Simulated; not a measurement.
## ZnSiP2, response to strain

The reference is ZnSiP$_{2}$ in the chalcopyrite structure (space group I-42d, No. 122; a = 5.3064 Å, c = 10.3798 Å). Axes: x, y, z lie along a, b, c of the conventional cell.

Strains are applied to the cell and any free atomic positions relax.

Method: plane-wave PAW DFT at the LDA level (unnamed code 420 eV), no SOC.

Notes on the quantities. energy relative to the base: free energy F.

| uniaxial strain ε_xx (%) | energy relative to the base (meV/atom) |
|---|---|
| -3 | 8.0 |
| -2.25 | 4.5 |
| -1.5 | ? |
| -0.75 | 0.5 |
| 0 | 0.0 |

Fit ΔE = Aε² + Bε³ (ε in %) to the rows shown and predict the withheld row.

Least squares on the printed values gives A = 0.889 and B = 2.8e-16 meV/atom (largest residual 0.0 meV/atom); this predicts 2.0 meV/atom, and the run gives 2.0 meV/atom, in agreement.

No phonon test of stability was made.
